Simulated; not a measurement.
We consider NiAs-type NiAs, described by BLYP (plane waves, PAW).

Run with plane-wave cutoff 520 eV, 18×18×12 k mesh (along the axes of the cell as run), Fermi–Dirac smearing 0.05 eV, no spin polarisation, scalar-relativistic PAW data made under PBE.

Shape and atoms are relaxed at each volume.

Pressure at four volumes; x = ln(V/15.529 Å³). One pressure is withheld.

```
V (Å³/atom)        x  P (GPa)
-----------  -------  -------
14.908       -0.0408        ?
15.219       -0.0202     2.31
15.529        0.0000     0.01
16.151        0.0393    -3.88
```

Q: Pass a parabola P(x) through the three rows shown, estimate the bulk modulus and its pressure derivative near zero pressure, and predict the withheld pressure.

A: Slopes between the rows: (0.01 − (2.31))/(0.0000 − (-0.0202)) = -113.86 and (-3.88 − (0.01))/(0.0393 − (0.0000)) = -98.98 GPa. Their difference over the span 0.0595 is c = 14.88/0.0595 = 250.1 GPa, so P(x) = 2.31 + (-113.86)(x − (-0.0202)) + 250.1 (x − (-0.0202))(x − (0.0000)). At the middle row B = −dP/dx = −[-113.86 + 250.1 × 0.0202] = 108.8 GPa, and B′ = dB/dP = 2c/B = 4.6. At x = -0.0408 the parabola gives 4.87 GPa; the run gives 4.89 GPa. The Birch–Murnaghan fit to the energies at all volumes has B0 = 109 GPa and B′ = 4.7.

Note: the bulk modulus comes from volumes at which shape and atoms were relaxed.
